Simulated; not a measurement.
A structure of (Zn,Sn)N alloy cell SnZnN2 (wurtzite start) off equilibrium:

```yaml
crystal:
  lattice:
    - [6.84336, 0.00192, 0.00039]
    - [-3.42001, 5.92632, 0.00051]
    - [0.00064, 0.00131, 11.04288]
  atoms:
    - { symbol: Zn, position: [0.15480, 0.32651, 0.01234] }
    - { symbol: Sn, position: [0.15804, 0.33010, 0.48492] }
    - { symbol: Sn, position: [0.15538, 0.82828, 0.00344] }
    - { symbol: Sn, position: [0.15955, 0.82846, 0.49299] }
    - { symbol: Zn, position: [0.67724, 0.34056, 0.01537] }
    - { symbol: Sn, position: [0.67618, 0.33870, 0.48505] }
    - { symbol: Zn, position: [0.67955, 0.83758, 0.00671] }
    - { symbol: Zn, position: [0.67182, 0.83425, 0.49662] }
    - { symbol: Zn, position: [0.34422, 0.17926, 0.23178] }
    - { symbol: Sn, position: [0.33837, 0.16638, 0.75835] }
    - { symbol: Sn, position: [0.34302, 0.66736, 0.23648] }
    - { symbol: Sn, position: [0.34258, 0.67366, 0.75921] }
    - { symbol: Zn, position: [0.82636, 0.16471, 0.23452] }
    - { symbol: Sn, position: [0.82456, 0.15964, 0.76148] }
    - { symbol: Zn, position: [0.82254, 0.65990, 0.23671] }
    - { symbol: Zn, position: [0.82425, 0.66597, 0.76165] }
    - { symbol: N, position: [0.16385, 0.32942, 0.19659] }
    - { symbol: N, position: [0.16748, 0.33363, 0.68336] }
    - { symbol: N, position: [0.16750, 0.83618, 0.19320] }
    - { symbol: N, position: [0.16676, 0.83306, 0.68575] }
    - { symbol: N, position: [0.66852, 0.33442, 0.19890] }
    - { symbol: N, position: [0.66514, 0.33195, 0.68134] }
    - { symbol: N, position: [0.67502, 0.83829, 0.18847] }
    - { symbol: N, position: [0.66558, 0.83310, 0.68560] }
    - { symbol: N, position: [0.33314, 0.16520, 0.43919] }
    - { symbol: N, position: [0.33391, 0.16911, 0.94148] }
    - { symbol: N, position: [0.33832, 0.67008, 0.43874] }
    - { symbol: N, position: [0.33206, 0.66366, 0.94286] }
    - { symbol: N, position: [0.82728, 0.15597, 0.43717] }
    - { symbol: N, position: [0.83566, 0.16933, 0.94237] }
    - { symbol: N, position: [0.83105, 0.67220, 0.43692] }
    - { symbol: N, position: [0.83022, 0.66309, 0.93841] }
```

The numbers are results of PBE (plane waves to 420 eV, PAW), not measurements. No spin–orbit coupling. Its k-point mesh 4×4×2, Fermi–Dirac width 0.01 eV.

Q: What forces act on the atoms (eV/Å, in the order given), and what is the pressure?

A: 
| atom | Fx | Fy | Fz |
|---|---|---|---|
| Zn1 | 0.046 | -0.001 | -0.223 |
| Sn2 | 0.277 | -0.146 | 0.001 |
| Sn3 | -0.093 | 0.020 | -0.069 |
| Sn4 | -0.036 | 0.227 | 0.190 |
| Zn5 | 0.025 | 0.039 | -0.045 |
| Sn6 | -0.311 | -0.247 | 0.020 |
| Zn7 | 0.027 | -0.012 | -0.228 |
| Zn8 | -0.057 | 0.009 | 0.264 |
| Zn9 | 0.155 | -0.048 | -0.173 |
| Sn10 | -0.099 | 0.087 | -0.207 |
| Sn11 | 0.131 | 0.066 | -0.245 |
| Sn12 | -0.055 | -0.173 | -0.157 |
| Zn13 | 0.039 | 0.089 | -0.119 |
| Sn14 | 0.093 | 0.094 | -0.008 |
| Zn15 | 0.069 | -0.006 | -0.043 |
| Zn16 | 0.050 | 0.012 | -0.155 |
| N17 | -0.087 | -0.077 | 0.069 |
| N18 | -0.009 | 0.110 | 0.042 |
| N19 | -0.092 | 0.050 | -0.057 |
| N20 | -0.020 | -0.125 | 0.075 |
| N21 | -0.019 | -0.020 | 0.008 |
| N22 | 0.051 | 0.174 | 0.141 |
| N23 | 0.012 | 0.004 | 0.142 |
| N24 | 0.163 | -0.116 | -0.072 |
| N25 | -0.055 | 0.008 | -0.038 |
| N26 | 0.054 | 0.008 | 0.319 |
| N27 | -0.004 | 0.015 | -0.230 |
| N28 | 0.043 | 0.054 | 0.301 |
| N29 | 0.005 | -0.028 | 0.032 |
| N30 | -0.147 | -0.062 | 0.361 |
| N31 | 0.005 | 0.075 | -0.095 |
| N32 | -0.162 | -0.081 | 0.200 |

Pressure: 0.78 GPa.
